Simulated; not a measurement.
The reference is Mg2Ge in the anti-fluorite structure (space group Fm-3m, No. 225).

Space group Fm-3m (No. 225); a = b = c = 6.3671 Å, α = β = γ = 90.00°

```csv
atom,site,symmetry,x,y,z
Ge,4a,m-3m,0.0000,0.0000,0.0000
Mg,8c,-43m,0.2500,0.2500,0.2500
```
(The calculation used a cell of 3 atoms; values per cell refer to that cell.)

Computed with DFT with r2SCAN, PAW potentials and a 500 eV plane-wave cutoff, no spin-orbit coupling.

One change was made to it. Results:

The band gap rises by 0.01 eV to 0.45 eV; the density drops by 0.06 g/cm³ to 3.06 g/cm³.

Which of these changes matches the shifts?
A. pressure 5 GPa
B. pressure 10 GPa
C. pressure −1 GPa
D. pressure −2 GPa

C, pressure −1 GPa. For comparison, the density in the other runs: pressure 10 GPa gives 3.58 g/cm³; pressure 5 GPa gives 3.37 g/cm³; pressure −2 GPa gives 3.00 g/cm³.

Load acts through the strain it causes; cell and atoms are relaxed under it. No phonon test of stability was made. No other phases were tried under pressure.
